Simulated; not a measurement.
Start from CdSe in the zinc blende structure (space group F-43m, No. 216; a = 6.082 Å). Axes: x, y, z lie along the cube axes.

Modification: biaxial strain +4.23 %, plane normal [001], relaxed out of plane (Cartesian); in-plane vectors clamped, the third vector and the atoms free.

Computed with PBEsol/PAW, spin-orbit coupling left out.

Problem. Give the band edges at the high-symmetry points of the new zone, measured from its valence-band maximum.

Solution. 
```
point  valence edge (eV)  conduction edge (eV)
-----  -----------------  --------------------
Γ                   0.00                  0.25
X                  -1.72                  2.99
P                  -2.29                  5.01
N                  -0.69                  2.02
M                  -2.26                  2.71
S                  -2.06                  2.96
S₀                 -2.06                  2.96
R                  -2.35                  4.03
G                  -2.35                  4.03
```

The gap is 0.25 eV, direct at Γ.

No phonon test of stability was made. A zero or small gap of CdSe under biaxial strain +4.23 %, plane normal [001], relaxed out of plane can be the functional's error rather than a property of the material. k-point labels follow each cell's own Brillouin zone.
